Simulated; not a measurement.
Consider this model of liquid or glassy (it is in mid-quench) IGZO (In9Ga9Zn9O37). The frame is taken from the quench, at a set temperature of 1667 K (mean kinetic temperature of the ramp that ends there 1854 K), run with the CHGNet potential and a short-range wall. O atoms were pushed apart under 1.9 Å during the dynamics, to hinder bonds among them. The volume is set by the preparation, not predicted. It is a model cell: composition and starting density were chosen by hand, and all elements were melted together. Formal charges leave 2 holes over. Levels lie close to the Fermi energy in this frame, and no moments were tried. The stretch lasted under a few ps.

```
Ga9In9Zn9O37
1.0
    9.31515     0.00000     0.00000
    0.00000     9.31515     0.00000
    0.00000     0.00000     9.31515
In Ga Zn O
9 9 9 37
Cartesian
  0.53863   4.17587   2.64442
  1.17542   5.17680   8.55428
  4.45953   6.70441   8.56787
  2.29923   8.43952   7.14829
  4.46515   7.16563   4.74962
  4.89664   3.69511   7.61123
  0.56115   1.36621   8.72369
  3.11429   3.11025   0.82683
  4.58555   1.12560   4.90587
  6.99350   8.10418   0.31516
  7.03826   8.97736   3.13130
  0.54532   7.21907   3.95691
  7.87716   8.97315   6.14611
  1.49235   1.22221   3.07512
  2.27540   5.38060   5.71906
  6.78222   2.40676   1.28372
  1.30354   7.91892   1.19173
  6.77126   6.56278   7.23143
  7.49513   2.62465   6.93780
  2.03885   2.65350   5.98640
  7.19174   5.74145   2.83517
  5.56818   0.66758   8.33751
  5.15945   4.08680   4.05252
  7.66790   2.38066   3.74570
  8.17319   5.43173   0.42800
  3.57468   5.95644   2.35837
  8.62618   4.90693   5.60532
  3.69842   4.00158   5.39340
  2.26887   1.40337   1.40521
  3.07819   4.00114   2.49461
  1.10085   4.08073   5.96993
  0.51698   8.10642   5.59961
  7.36779   0.42410   1.46992
  5.26044   5.70529   6.68896
  8.42761   5.06522   7.50648
  2.58936   6.24287   7.34280
  2.73667   3.36129   7.85107
  0.87396   3.56039   0.61193
  8.46969   1.07800   7.06411
  9.03084   5.70248   3.82946
  2.53631   6.65378   4.44277
  5.38805   5.88716   3.12065
  0.43111   6.28287   0.98304
  5.28575   8.89182   3.98899
  5.68351   2.25655   3.46102
  7.95086   3.88112   2.05820
  7.49318   7.52996   2.28068
  4.23642   8.22761   6.99274
  5.06799   2.42919   0.26917
  7.41312   8.19980   7.87159
  5.34547   8.33565   0.37915
  7.15991   3.80833   5.17744
  1.73511   1.08367   7.28852
  0.29648   2.35477   3.60710
  0.81641   8.65591   9.03481
  5.45923   1.48509   6.78564
  7.39312   3.15799   8.73518
  4.17812   4.70594   9.26070
  7.87421   0.58962   4.56920
  6.71958   6.13111   9.11204
  2.49052   1.24176   4.84584
  6.81561   7.49266   5.64073
  1.04854   8.55062   2.86625
  3.09596   7.19790   1.18501
```

These are PBE, scalar-relativistic without spin-orbit coupling (plane waves to 420 eV, PAW) values and carry that method's errors. Sampling: the zone centre alone; Fermi-Dirac width 0.1 eV; no spin polarisation. One k-point is coarse where levels lie close to the Fermi energy, as here: forces can move by some tenths of an eV/Å on a denser mesh.

Q: What static pressure (without the ions' kinetic part) does the frame have on this sampling and cutoff?

A: 89.4 kbar

Q: Predict the force on each atom.

A: 
```json
[
 {"atom": "In1", "Fx": "3.41", "Fy": "-0.39", "Fz": "-0.92"},
 {"atom": "In2", "Fx": "0.53", "Fy": "-1.09", "Fz": "-1.05"},
 {"atom": "In3", "Fx": "-1.14", "Fy": "0.20", "Fz": "1.77"},
 {"atom": "In4", "Fx": "-3.77", "Fy": "0.62", "Fz": "-0.75"},
 {"atom": "In5", "Fx": "3.75", "Fy": "0.48", "Fz": "1.80"},
 {"atom": "In6", "Fx": "-0.13", "Fy": "-0.63", "Fz": "-1.13"},
 {"atom": "In7", "Fx": "-2.29", "Fy": "1.51", "Fz": "3.25"},
 {"atom": "In8", "Fx": "0.60", "Fy": "-1.32", "Fz": "-3.18"},
 {"atom": "In9", "Fx": "-0.77", "Fy": "2.04", "Fz": "0.76"},
 {"atom": "Ga10", "Fx": "4.60", "Fy": "-0.86", "Fz": "2.53"},
 {"atom": "Ga11", "Fx": "-1.10", "Fy": "1.44", "Fz": "2.26"},
 {"atom": "Ga12", "Fx": "1.56", "Fy": "3.38", "Fz": "2.37"},
 {"atom": "Ga13", "Fx": "1.45", "Fy": "-1.72", "Fz": "-0.53"},
 {"atom": "Ga14", "Fx": "2.35", "Fy": "-2.39", "Fz": "0.40"},
 {"atom": "Ga15", "Fx": "2.51", "Fy": "-1.19", "Fz": "0.05"},
 {"atom": "Ga16", "Fx": "-0.84", "Fy": "-0.20", "Fz": "-2.25"},
 {"atom": "Ga17", "Fx": "2.22", "Fy": "-0.96", "Fz": "0.73"},
 {"atom": "Ga18", "Fx": "2.61", "Fy": "-1.12", "Fz": "-0.88"},
 {"atom": "Zn19", "Fx": "-0.72", "Fy": "1.10", "Fz": "-1.31"},
 {"atom": "Zn20", "Fx": "2.06", "Fy": "-3.54", "Fz": "0.86"},
 {"atom": "Zn21", "Fx": "0.60", "Fy": "-0.30", "Fz": "0.18"},
 {"atom": "Zn22", "Fx": "-1.19", "Fy": "-1.79", "Fz": "2.67"},
 {"atom": "Zn23", "Fx": "-0.34", "Fy": "-0.37", "Fz": "0.35"},
 {"atom": "Zn24", "Fx": "-0.27", "Fy": "0.28", "Fz": "1.83"},
 {"atom": "Zn25", "Fx": "0.54", "Fy": "-2.41", "Fz": "0.09"},
 {"atom": "Zn26", "Fx": "0.03", "Fy": "-2.04", "Fz": "-0.12"},
 {"atom": "Zn27", "Fx": "0.01", "Fy": "-0.17", "Fz": "0.58"},
 {"atom": "O28", "Fx": "0.40", "Fy": "0.24", "Fz": "0.18"},
 {"atom": "O29", "Fx": "-1.39", "Fy": "-2.23", "Fz": "0.65"},
 {"atom": "O30", "Fx": "-1.19", "Fy": "3.00", "Fz": "3.94"},
 {"atom": "O31", "Fx": "-3.63", "Fy": "3.23", "Fz": "-0.49"},
 {"atom": "O32", "Fx": "-0.52", "Fy": "-0.52", "Fz": "0.92"},
 {"atom": "O33", "Fx": "0.04", "Fy": "3.50", "Fz": "-0.99"},
 {"atom": "O34", "Fx": "-0.60", "Fy": "-0.98", "Fz": "0.53"},
 {"atom": "O35", "Fx": "0.79", "Fy": "1.51", "Fz": "0.16"},
 {"atom": "O36", "Fx": "-1.71", "Fy": "0.18", "Fz": "0.87"},
 {"atom": "O37", "Fx": "0.00", "Fy": "-0.11", "Fz": "0.84"},
 {"atom": "O38", "Fx": "0.08", "Fy": "-0.17", "Fz": "-1.15"},
 {"atom": "O39", "Fx": "0.95", "Fy": "1.26", "Fz": "1.37"},
 {"atom": "O40", "Fx": "-0.70", "Fy": "-1.48", "Fz": "-0.06"},
 {"atom": "O41", "Fx": "-0.98", "Fy": "-0.33", "Fz": "-1.07"},
 {"atom": "O42", "Fx": "-1.81", "Fy": "-0.60", "Fz": "1.52"},
 {"atom": "O43", "Fx": "0.40", "Fy": "-1.30", "Fz": "0.37"},
 {"atom": "O44", "Fx": "0.23", "Fy": "-1.84", "Fz": "-1.68"},
 {"atom": "O45", "Fx": "0.45", "Fy": "0.88", "Fz": "-1.15"},
 {"atom": "O46", "Fx": "-3.50", "Fy": "0.28", "Fz": "-0.41"},
 {"atom": "O47", "Fx": "0.99", "Fy": "-2.20", "Fz": "-1.35"},
 {"atom": "O48", "Fx": "1.30", "Fy": "0.30", "Fz": "-0.92"},
 {"atom": "O49", "Fx": "1.46", "Fy": "-1.75", "Fz": "0.25"},
 {"atom": "O50", "Fx": "0.56", "Fy": "1.03", "Fz": "0.34"},
 {"atom": "O51", "Fx": "-5.02", "Fy": "1.96", "Fz": "-1.20"},
 {"atom": "O52", "Fx": "-0.36", "Fy": "-1.04", "Fz": "0.18"},
 {"atom": "O53", "Fx": "2.73", "Fy": "0.46", "Fz": "-2.53"},
 {"atom": "O54", "Fx": "-1.10", "Fy": "1.61", "Fz": "0.35"},
 {"atom": "O55", "Fx": "-0.22", "Fy": "0.48", "Fz": "-2.14"},
 {"atom": "O56", "Fx": "0.12", "Fy": "2.55", "Fz": "-1.85"},
 {"atom": "O57", "Fx": "-0.31", "Fy": "-0.60", "Fz": "1.68"},
 {"atom": "O58", "Fx": "0.09", "Fy": "2.43", "Fz": "0.14"},
 {"atom": "O59", "Fx": "-0.87", "Fy": "-0.49", "Fz": "-2.08"},
 {"atom": "O60", "Fx": "-2.92", "Fy": "1.19", "Fz": "0.09"},
 {"atom": "O61", "Fx": "0.85", "Fy": "-1.01", "Fz": "-2.24"},
 {"atom": "O62", "Fx": "0.31", "Fy": "-0.52", "Fz": "-1.68"},
 {"atom": "O63", "Fx": "0.01", "Fy": "1.51", "Fz": "-0.21"},
 {"atom": "O64", "Fx": "-1.23", "Fy": "1.03", "Fz": "-1.54"}
]
```
(forces in eV/Å)
